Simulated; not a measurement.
The parent structure is CdSiP2 in the chalcopyrite structure (space group I-42d, No. 122; a = 5.644 Å, c = 10.500 Å).

Structures relaxed with PBEsol, scalar-relativistic without spin-orbit coupling.

Base:

Simulated powder pattern, Cu Kα1, λ = 1.54056 Å (kinematic, ideal powder, no thermal factors, no anomalous dispersion; the 14 strongest lines at most, above 2 %, up to 2θ = 90°):

```json
[
 {"2θ (°)": "17.83", "I/Imax (%)": "31", "hkl": "(101)"},
 {"2θ (°)": "28.06", "I/Imax (%)": "100", "hkl": "(112)"},
 {"2θ (°)": "30.02", "I/Imax (%)": "16", "hkl": "(103)"},
 {"2θ (°)": "31.68", "I/Imax (%)": "11", "hkl": "(200)"},
 {"2θ (°)": "36.58", "I/Imax (%)": "20", "hkl": "(211)"},
 {"2θ (°)": "44.20", "I/Imax (%)": "7.1", "hkl": "(213)"},
 {"2θ (°)": "45.41", "I/Imax (%)": "20", "hkl": "(220)"},
 {"2θ (°)": "47.25", "I/Imax (%)": "37", "hkl": "(204)"},
 {"2θ (°)": "54.24", "I/Imax (%)": "28", "hkl": "(312)"},
 {"2θ (°)": "57.45", "I/Imax (%)": "12", "hkl": "(116)"},
 {"2θ (°)": "66.17", "I/Imax (%)": "5.8", "hkl": "(400)"},
 {"2θ (°)": "73.36", "I/Imax (%)": "7.8", "hkl": "(332)"},
 {"2θ (°)": "76.11", "I/Imax (%)": "10", "hkl": "(316)"},
 {"2θ (°)": "85.25", "I/Imax (%)": "11", "hkl": "(424)"}
]
```

One thing is altered: full substitution Si → Al, then cell and atoms are relaxed.

After the change:

Simulated powder pattern, Cu Kα1, λ = 1.54056 Å (kinematic, ideal powder, no thermal factors, no anomalous dispersion; the 14 strongest lines at most, above 2 %, up to 2θ = 90°):

| 2θ (°) | d (Å) | I/Imax (%) | hkl |
|---|---|---|---|
| 17.49 | 5.067 | 38 | (101) |
| 27.39 | 3.253 | 100 | (112) |
| 28.95 | 3.082 | 16 | (103) |
| 31.29 | 2.856 | 9.7 | (200) |
| 36.07 | 2.488 | 18 | (211) |
| 43.15 | 2.095 | 8.0 | (213) |
| 44.85 | 2.019 | 21 | (220) |
| 45.81 | 1.979 | 40 | (204) |
| 53.35 | 1.716 | 29 | (312) |
| 55.05 | 1.667 | 13 | (116) |
| 65.29 | 1.428 | 6.3 | (400) |
| 73.63 | 1.286 | 11 | (316) |
| 83.39 | 1.158 | 13 | (424) |
| 89.14 | 1.098 | 6.5 | (512) |

The indices refer to each structure's own conventional cell; one index is shown for lines that coincide.

Stability against distortions was not tested. As relaxed here, AlCdP2 is a hypothetical phase, not in the database extracts checked. All final runs are without spin polarisation.
